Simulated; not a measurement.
The reference is HfO$_{2}$ (space group P4_2/nmc, No. 137; a = 3.5675 Å, c = 5.1667 Å).

One thing is altered: every O is replaced by Cl, then cell and atoms are relaxed.

Levels (PAW, earlier PAW set): PBEsol (420 eV, no spin-orbit coupling); r2SCAN (500 eV, scalar-relativistic without spin-orbit coupling).

The geometry is relaxed with PBEsol.

```
Quantity                           Result
--------------------------  -------------
PBEsol pressure                   0.0 GPa
PBEsol largest site moment        0.81 μB
PBEsol magnetic state       ferromagnetic
```

### Question
Predict the pressure, largest site moment and magnetic state from r2SCAN.

### Answer
The pressure goes from zero to 5.8 GPa; the largest site moment rises by 0.206 μB to 1.01 μB; the magnetic state stays ferromagnetic.

Other magnetic orders, which the real material may have, were not ruled out. Single points use the geometry relaxed with PBEsol. Their cutoffs differ, which shifts pressures a little. Whether these cells are dynamically stable was not tested. As relaxed here, HfCl2 is a hypothetical phase, not in the database extracts checked. HfCl2 (to Fm-3m) changed shape or symmetry markedly on relaxing and may have left the parent's structure type. This is not the structure that HfO2 has at room temperature and ambient pressure.
